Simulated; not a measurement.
Start of a relaxation of (Ru,Os) alloy cell OsRu3 (hexagonal close-packed start), prepared with a machine-learned potential:

```yaml
crystal:
  lattice:
    - [0.00069, -4.75105, -4.32233]
    - [0.00051, 4.75098, -4.32225]
    - [5.48516, -0.00007, 4.32154]
  atoms:
    - { symbol: Os, position: [0.58415, 0.41629, 0.25156] }
    - { symbol: Ru, position: [0.20787, 0.53992, 0.00037] }
    - { symbol: Ru, position: [0.70990, 0.04353, 0.00049] }
    - { symbol: Ru, position: [0.33320, 0.16710, 0.75122] }
    - { symbol: Ru, position: [0.45861, 0.79101, 0.49945] }
    - { symbol: Ru, position: [0.95739, 0.29183, 0.49911] }
    - { symbol: Ru, position: [0.08357, 0.91696, 0.25036] }
    - { symbol: Ru, position: [0.83252, 0.66649, 0.74832] }
    - { symbol: Ru, position: [0.54301, 0.20922, 0.50186] }
    - { symbol: Os, position: [0.16705, 0.33365, 0.24926] }
    - { symbol: Ru, position: [0.66662, 0.83221, 0.25046] }
    - { symbol: Ru, position: [0.29067, 0.96014, 0.99974] }
    - { symbol: Ru, position: [0.41706, 0.58229, 0.74937] }
    - { symbol: Os, position: [0.91665, 0.08412, 0.75072] }
    - { symbol: Ru, position: [0.04073, 0.70739, 0.49861] }
    - { symbol: Os, position: [0.79100, 0.45784, 0.99910] }
```

All values below come from r2SCAN (plane waves to 500 eV, PAW). No spin–orbit coupling; the runs are not spin-polarised. Its k-point mesh 6×6×6, Fermi–Dirac width 0.05 eV.

Held fixed: nothing of the cell; free forces relaxed under 0.03 eV/Å.

### Question
What does it relax into, and how much energy is released?

### Answer
The energy falls by 0.263 eV, and the end has space group P1.

```yaml
crystal:
  lattice:
    - [0.00011, -4.69753, -4.27784]
    - [0.00046, 4.69749, -4.27780]
    - [5.42441, 0.00022, 4.27746]
  atoms:
    - { symbol: Os, position: [0.58349, 0.41636, 0.25035] }
    - { symbol: Ru, position: [0.20785, 0.54119, 0.99959] }
    - { symbol: Ru, position: [0.70865, 0.04201, 0.99989] }
    - { symbol: Ru, position: [0.33253, 0.16677, 0.74987] }
    - { symbol: Ru, position: [0.45893, 0.79171, 0.50036] }
    - { symbol: Ru, position: [0.95856, 0.29154, 0.50006] }
    - { symbol: Ru, position: [0.08377, 0.91689, 0.25038] }
    - { symbol: Ru, position: [0.83263, 0.66687, 0.74920] }
    - { symbol: Ru, position: [0.54222, 0.20861, 0.50087] }
    - { symbol: Os, position: [0.16723, 0.33334, 0.25020] }
    - { symbol: Ru, position: [0.66703, 0.83285, 0.25063] }
    - { symbol: Ru, position: [0.29117, 0.95862, 0.99949] }
    - { symbol: Ru, position: [0.41649, 0.58292, 0.74938] }
    - { symbol: Os, position: [0.91650, 0.08339, 0.74986] }
    - { symbol: Ru, position: [0.04183, 0.70825, 0.50015] }
    - { symbol: Os, position: [0.79110, 0.45868, 0.99971] }
```
